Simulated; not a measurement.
## V3Au: ↑↓↑↓↑↓ start, q = (0, 0, 0), 8 atoms

The reference is V3Au in the A15 (Cr3Si type) structure (space group Pm-3n, No. 223; a = 4.809 Å; weakly magnetic (sensitive to the mesh)).

It is then changed as follows: the moments start antiparallel in the pattern ↑↓↑↓↑↓ in a 8-atom cell (no doubling), and the cell is relaxed again.

All numbers come from PBEsol (PAW; 420 eV plane waves; no spin-orbit coupling). Settings: 10×10×10 k-points, 0.05 eV Fermi–Dirac smearing.

The volume per atom remains 13.90 Å³ and the lattice parameter a remains 4.809 Å. The space group (of the atoms, moments ignored) stays Pm-3n (No. 223) and the shortest interatomic distance stays 2.404 Å. The energy is nearly the same (to 0.01 eV) and the band gap stays zero. The magnetic state becomes non-magnetic (base: weakly magnetic (sensitive to the mesh)) and the largest site moment falls by 0.10 μB (0.10 μB → 0.00 μB).

Final structure:

```
V3Au
1.0
    4.80864     0.00000     0.00000
    0.00000     4.80864     0.00000
    0.00000     0.00000     4.80864
V Au
6 2
Direct
  0.25000   0.50000   0.00000
  0.75000   0.50000   0.00000
  0.50000   0.00000   0.75000
  0.50000   0.00000   0.25000
  0.00000   0.25000   0.50000
  0.00000   0.75000   0.50000
  0.00000   0.00000   0.00000
  0.50000   0.50000   0.50000
```

Cost of the whole job for the changed cell (relaxation, final SCF and bands): very roughly 19 core-minutes.

The magnetic state is the one reached from the starting moments; the real material's order can differ, and small cells can't hold many antiferromagnetic ones. No phonon test of stability was made. Seeded moments were not kept for ↑↓↑↓↑↓ start, q = (0, 0, 0), 8 atoms and the base. Spin-polarised in the final run: base; the other runs are not.
